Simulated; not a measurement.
Start from Ta in the bcc (W type) structure (space group Im-3m, No. 229; a = 3.3048 Å).

Structures relaxed with Kohn–Sham DFT with the r2SCAN functional, run with PAW and 500 eV plane waves, no spin-orbit coupling.

Base:

Simulated powder pattern, Mo Kα, λ = 0.71073 Å (kinematic, ideal powder, no thermal factors, no anomalous dispersion; the 10 strongest lines at most, above 2 %, up to 2θ = 40°):

| 2θ (°) | I/Imax (%) | hkl |
|---|---|---|
| 17.49 | 100 | (110) |
| 24.84 | 20 | (200) |
| 30.54 | 43 | (211) |
| 35.41 | 13 | (220) |
| 39.76 | 18 | (310) |

After one change:

Simulated powder pattern, Mo Kα, λ = 0.71073 Å (kinematic, ideal powder, no thermal factors, no anomalous dispersion; the 10 strongest lines at most, above 2 %, up to 2θ = 40°):

```tsv
2θ (°)	I/Imax (%)
16.09	100
18.45	35
18.90	17
26.21	14
26.53	26
30.90	33
31.46	16
32.51	14
37.40	4.5
38.33	2.1
```

Problem. Which change produced these results?
A) x(Hf) = 0.25, 4 atoms, P4/mmm (arrangement B)
B) x(Hf) = 0.25, 4 atoms, Immm
C) x(Hf) = 0.5, 4 atoms, Fd-3m
D) x(Hf) = 0.75, 4 atoms, Immm

Solution. D, x(Hf) = 0.75, 4 atoms, Immm. Its volume per atom is 21.28 Å³ against 18.05 Å³, and its space group is I4/mmm (No. 139).

Each cell is one ordered arrangement of few atoms, which overstates ordering effects compared with a random alloy. Stability against distortions was not tested. The final runs are not spin-polarised. An odd electron count without spin: Hf3Ta and HfTa3. HfTa3 and HfTa have a high density of states at the Fermi level and may be magnetic at this level. Under x(Hf) = 0.75, 4 atoms, Immm the cell changed shape so far that it is another structure.
